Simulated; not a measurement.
The parent structure is CaF₂ in the fluorite structure (space group Fm-3m, No. 225; a = 5.511 Å). Axes: x, y, z lie along the cube axes.

Method: DFT with PBE, PAW potentials and a 420 eV plane-wave cutoff, scalar-relativistic without spin-orbit coupling.

Strains are applied to the cell and any free atomic positions relax; under biaxial strain the out-of-plane vector relaxes too.

One change was made to it. Results:

```tsv
quantity	base	after
smallest direct gap	7.39 eV	8.40 eV
electron mass	0.55 mₑ (at Γ)	0.56 mₑ (at Γ)
gap character	indirect, X → Γ	indirect, X → Γ
```

What was done to the base?
A. strain tensor (xx, yy, zz, yz, xz, xy) = (+0.17, +1.23, +0.06, +0.59, +1.05, +0.80) %
B. isotropic strain −5.15 %
C. tensor shear ε_xz = −0.37 %
D. biaxial strain −0.23 %, plane normal [001], relaxed out of plane

B, isotropic strain −5.15 %. For comparison, the electron mass in the other runs: biaxial strain −0.23 %, plane normal [001], relaxed out of plane gives 0.55 mₑ (at Γ); tensor shear ε_xz = −0.37 % gives 0.55 mₑ (at Γ); strain tensor (xx, yy, zz, yz, xz, xy) = (+0.17, +1.23, +0.06, +0.59, +1.05, +0.80) % gives 0.55 mₑ (at Γ).

Masses are band curvatures over ±0.01 Å⁻¹ around the edge. Stability against distortions was not tested. Labels are those of the standard path for the cell's own space group.
